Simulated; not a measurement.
System: SiS2 (Ibam, No. 72). Method: PBE-D4 (plane waves, PAW).

Run with plane-wave cutoff 500 eV, 10×10×10 k mesh, Fermi–Dirac smearing 0.05 eV, scalar-relativistic PAW data made under PBE.

Computed at the level's own relaxed cell.

Give the computed equilibrium volume per atom and band gap.


- equilibrium volume per atom: 23.81 Å³/atom
- band gap: 2.63 eV (on the SCF k mesh)

Static lattice: no zero-point or thermal effects.

It cost about 80 core-seconds (a rough figure) of CPU time.
